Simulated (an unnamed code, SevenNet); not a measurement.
**Lattice constant a of Hf (Im-3m, No. 229, 1 atoms in the cell; start COD 1522789; high-temperature phase) at several levels of theory**

No measured value is used here.

```csv
level (code),value (Å)
SevenNet-0,3.541
LDA (unnamed code),3.443
PBE (unnamed code),…
PBEsol (unnamed code),3.490
r²SCAN (unnamed code),3.539
```

### Question
What belongs in the gaps?

### Answer

- PBE (unnamed code), value (Å): 3.545

Density-functional levels without +SOC have no spin–orbit coupling. SevenNet-0, LDA, PBE, PBEsol, r²SCAN: the relaxation could not lower the start's symmetry, so the cell can be a saddle point above a distorted one. Cutoffs differ between the levels. The unnamed code's density-functional and Hartree–Fock values are scalar-relativistic unless marked +SOC, with PAW data made under PBE.

Machine-learned potentials (SevenNet-0) are trained on DFT data: a solid inside that data is no test of them.
